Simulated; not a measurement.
**Band edges of zincblende InP (F-43m) under hydrostatic pressure**

Cell and atoms are relaxed with PBEsol to each stress (compression positive); bands and masses by PBE with spin-orbit coupling, rigid bands (plane waves, PAW).

```
InP
1.0
    0.00000     2.93899     2.93899
    2.93899     0.00000     2.93899
    2.93899     2.93899     0.00000
In P
1 1
Direct
  0.00000   0.00000   0.00000
  0.25000   0.25000   0.25000
```

```json
[
 {"stress (GPa)": "-3.00", "ln(V/V₀) (%)": "5.07", "gap (eV)": "0.366", "mean mₑ*": "-"},
 {"stress (GPa)": "-2.00", "ln(V/V₀) (%)": "3.25", "gap (eV)": "0.464", "mean mₑ*": "0.051"},
 {"stress (GPa)": "-1.00", "ln(V/V₀) (%)": "1.56", "gap (eV)": "0.556", "mean mₑ*": "0.058"},
 {"stress (GPa)": "0", "ln(V/V₀) (%)": "0", "gap (eV)": "0.641", "mean mₑ*": "0.064"},
 {"stress (GPa)": "1.00", "ln(V/V₀) (%)": "-1.43", "gap (eV)": "0.719", "mean mₑ*": "0.070"},
 {"stress (GPa)": "2.00", "ln(V/V₀) (%)": "-2.79", "gap (eV)": "0.792", "mean mₑ*": "0.075"},
 {"stress (GPa)": "4.00", "ln(V/V₀) (%)": "-5.27", "gap (eV)": "0.928", "mean mₑ*": "0.084"},
 {"stress (GPa)": "6.00", "ln(V/V₀) (%)": "-7.52", "gap (eV)": "1.047", "mean mₑ*": "0.093"}
]
```

 Masses are conductivity masses at 300 K in electron masses, harmonic means over x, y and z.

Task: Estimate the bulk modulus from the two loads next to zero.

Result: B ≈ −Δp/Δln V = 2.00 GPa/2.99 % = 67 GPa (PBEsol), a mean over this interval.

Task: How fast does the gap move on either side of zero load?

Result: Under tension, (0.556 − 0.641) eV over -1.00 GPa = 85 meV/GPa, or about -5.4 eV per unit ln V; under compression, (0.719 − 0.641) eV over 1.00 GPa = 78 meV/GPa, or about -5.5 eV per unit ln V. The two slopes part by 7 meV/GPa. With band edges resolved to about 0.002 eV, these three rows alone would barely show that, but the whole table bears it out: the gap rises ever more slowly per GPa from tension to compression.

Masses are those of dilute carriers in rigid bands with one relaxation time, without polarons. Third decimals of gaps are kept for the arithmetic. Every relaxation keeps the zincblende phase (space group F-43m under this load), so a transition, a distortion that breaks the symmetry or fracture can't show.
